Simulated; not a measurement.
```yaml
crystal:
  lattice:
    - [0.00000, 3.27453, 3.19267]
    - [3.27453, 0.00000, 3.19267]
    - [3.27453, 3.27453, 0.00000]
  atoms:
    - { symbol: K, position: [0.00000, 0.00000, 0.00000] }
    - { symbol: Br, position: [0.50000, 0.50000, 0.50000] }
```

No spin polarisation.

Calculations: PBEsol (PAW; 420 eV plane waves; without spin-orbit coupling). k-mesh 9×9×9 (Γ-centred); smearing 0.05 eV (Fermi–Dirac).

Question: Predict the valence-band top at Γ, band gap and gap character.

Answer: Valence-band top at Γ (three highest levels, from the VBM): 0.00, -0.02, -0.02 eV
Band gap: 4.39 eV
Gap character: direct at Γ

The cells carry an imposed strain or load. No phonon test of stability was made. The cell was made from KBr in the rock salt structure (space group Fm-3m, No. 225) by this change: uniaxial strain ε_zz = −2.50 %.
